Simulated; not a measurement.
**FeNi3 under a change: ↑↓↑↓↓↑↑↑ start, q = (0, 0, 1/2), 8 atoms**

The reference is FeNi3 in the Cu3Au type structure (space group Pm-3m, No. 221; a = 3.544 Å; ferromagnetic).

Now apply this change: the moments start antiparallel in the pattern ↑↓↑↓↓↑↑↑ in a 8-atom cell (cell doubled with q = (0, 0, 1/2) in the reciprocal basis of the base), and the cell is relaxed again.

Method: PBE (PAW, scalar-relativistic without spin-orbit coupling). Γ-centred 13×13×13 mesh, Fermi–Dirac width 0.05 eV.

The lattice parameter a is still 3.544 Å and the space group (of the atoms, moments ignored) remains Pm-3m (No. 221). The shortest interatomic distance is still 2.506 Å and the energy stays essentially unchanged. The band gap is still zero and the magnetic state is still ferromagnetic. The largest site moment remains 2.91 μB.

Final structure:

```
FeNi3
1.0
    3.54436     0.00000     0.00000
    0.00000     3.54436     0.00000
    0.00000     0.00000     3.54436
Ni Fe
3 1
Direct
  0.00000   0.50000   0.50000
  0.50000   0.50000   0.00000
  0.50000   0.00000   0.50000
  0.00000   0.00000   0.00000
```

The magnetic state is the one reached from the starting moments; the real material's order can differ, and small cells can't hold many antiferromagnetic ones. Stability against distortions was not tested. The antiparallel start was not kept: the run ended in the ferromagnetic state of the reference, with all moments parallel, and the cell reduced to 4 atoms. The unchanged values therefore describe that state and not an antiparallel order; another magnetic solution may exist.
